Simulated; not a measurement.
Results of PBE-D4 (plane waves, PAW) for fluorite HgF₂.

Run with plane-wave cutoff 500 eV, scalar-relativistic PAW data made under PBE.

Computed at the level's own relaxed cell.

Problem. Estimate the volume per atom and lattice constant a that the calculation returns.

Solution. 
- volume per atom: 14.69 Å³/atom
- lattice constant a: 5.608 Å

Spin–orbit coupling is not included; it can shift volumes and moduli of such heavy elements.

Computed values are for the static lattice.

Computing time: around 5 core-seconds (rough).

The program is a quantum-chemistry and plane-wave code.
